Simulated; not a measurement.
Start of a relaxation of (Ru,Mo) alloy cell MoRu3 (hexagonal close-packed start), prepared with a machine-learned potential:

```yaml
crystal:
  lattice:
    - [1.41685, -7.12516, -4.41767]
    - [-1.39514, 7.15258, -4.45610]
    - [6.82656, 2.32880, 4.41210]
  atoms:
    - { symbol: Ru, position: [0.54513, 0.38021, 0.16724] }
    - { symbol: Ru, position: [0.30167, 0.49882, 0.04300] }
    - { symbol: Mo, position: [0.80116, 0.99084, 0.04224] }
    - { symbol: Ru, position: [0.30094, 0.00306, 0.54222] }
    - { symbol: Ru, position: [0.54568, 0.63252, 0.42571] }
    - { symbol: Ru, position: [0.04633, 0.13274, 0.42795] }
    - { symbol: Ru, position: [0.28895, 0.74436, 0.28982] }
    - { symbol: Ru, position: [0.80199, 0.25051, 0.28329] }
    - { symbol: Mo, position: [0.06636, 0.89517, 0.19382] }
    - { symbol: Mo, position: [0.52225, 0.11299, 0.92514] }
    - { symbol: Ru, position: [0.28743, 0.24327, 0.78594] }
    - { symbol: Ru, position: [0.54977, 0.88472, 0.67408] }
    - { symbol: Ru, position: [0.02733, 0.37198, 0.66941] }
    - { symbol: Ru, position: [0.78721, 0.49091, 0.53965] }
    - { symbol: Mo, position: [0.05378, 0.63584, 0.90818] }
    - { symbol: Ru, position: [0.78581, 0.74238, 0.79032] }
    - { symbol: Ru, position: [0.47156, 0.12599, 0.32736] }
    - { symbol: Ru, position: [0.20822, 0.25544, 0.21222] }
    - { symbol: Ru, position: [0.71485, 0.75929, 0.21471] }
    - { symbol: Ru, position: [0.20496, 0.75171, 0.70170] }
    - { symbol: Ru, position: [0.45483, 0.36674, 0.57475] }
    - { symbol: Ru, position: [0.95640, 0.86476, 0.57728] }
    - { symbol: Ru, position: [0.21021, 0.50356, 0.46143] }
    - { symbol: Mo, position: [0.70549, 0.00179, 0.45834] }
    - { symbol: Ru, position: [0.95279, 0.61900, 0.32456] }
    - { symbol: Ru, position: [0.45668, 0.87113, 0.08230] }
    - { symbol: Ru, position: [0.19753, 0.00240, 0.96040] }
    - { symbol: Mo, position: [0.43266, 0.60857, 0.81580] }
    - { symbol: Ru, position: [0.95440, 0.12152, 0.82840] }
    - { symbol: Ru, position: [0.70384, 0.25464, 0.72146] }
    - { symbol: Mo, position: [0.97055, 0.37812, 0.07653] }
    - { symbol: Mo, position: [0.69326, 0.50506, 0.95477] }
```

The numbers are results of PBE (plane waves to 420 eV, PAW), not measurements. Spin–orbit coupling is left out; the runs are not spin-polarised. Its k-point mesh 5×5×5, Fermi–Dirac width 0.05 eV.

Held fixed: nothing of the cell; free forces relaxed under 0.03 eV/Å.

Q: What does it relax into, and how much energy is released?

A: The energy falls by 0.980 eV, and the end has space group P1.

```yaml
crystal:
  lattice:
    - [1.37335, -7.12862, -4.36685]
    - [-1.37032, 7.12281, -4.35700]
    - [6.88544, 2.38354, 4.36096]
  atoms:
    - { symbol: Ru, position: [0.54390, 0.37462, 0.16856] }
    - { symbol: Ru, position: [0.29244, 0.49839, 0.04044] }
    - { symbol: Mo, position: [0.79603, 0.00050, 0.04179] }
    - { symbol: Ru, position: [0.29318, 0.00237, 0.54307] }
    - { symbol: Ru, position: [0.54176, 0.62520, 0.41848] }
    - { symbol: Ru, position: [0.04280, 0.12628, 0.41874] }
    - { symbol: Ru, position: [0.29164, 0.74911, 0.29487] }
    - { symbol: Ru, position: [0.79434, 0.25425, 0.29407] }
    - { symbol: Mo, position: [0.05060, 0.87957, 0.17307] }
    - { symbol: Mo, position: [0.52968, 0.11017, 0.91219] }
    - { symbol: Ru, position: [0.29034, 0.24932, 0.78967] }
    - { symbol: Ru, position: [0.54197, 0.87264, 0.66513] }
    - { symbol: Ru, position: [0.04100, 0.37427, 0.66662] }
    - { symbol: Ru, position: [0.78859, 0.49963, 0.54081] }
    - { symbol: Mo, position: [0.05209, 0.63155, 0.91122] }
    - { symbol: Ru, position: [0.79158, 0.75023, 0.78650] }
    - { symbol: Ru, position: [0.46016, 0.12710, 0.33461] }
    - { symbol: Ru, position: [0.20932, 0.25158, 0.20884] }
    - { symbol: Ru, position: [0.70601, 0.74724, 0.21039] }
    - { symbol: Ru, position: [0.20552, 0.74803, 0.70199] }
    - { symbol: Ru, position: [0.45871, 0.37289, 0.58019] }
    - { symbol: Ru, position: [0.95873, 0.87453, 0.58306] }
    - { symbol: Ru, position: [0.20867, 0.49771, 0.45766] }
    - { symbol: Mo, position: [0.71009, 0.00087, 0.45797] }
    - { symbol: Ru, position: [0.95768, 0.62627, 0.33727] }
    - { symbol: Ru, position: [0.45735, 0.87319, 0.08410] }
    - { symbol: Ru, position: [0.20653, 0.00303, 0.95962] }
    - { symbol: Mo, position: [0.44895, 0.62218, 0.83103] }
    - { symbol: Ru, position: [0.95797, 0.12549, 0.83295] }
    - { symbol: Ru, position: [0.70566, 0.24949, 0.70614] }
    - { symbol: Mo, position: [0.96474, 0.38477, 0.08907] }
    - { symbol: Mo, position: [0.70197, 0.49754, 0.95986] }
```
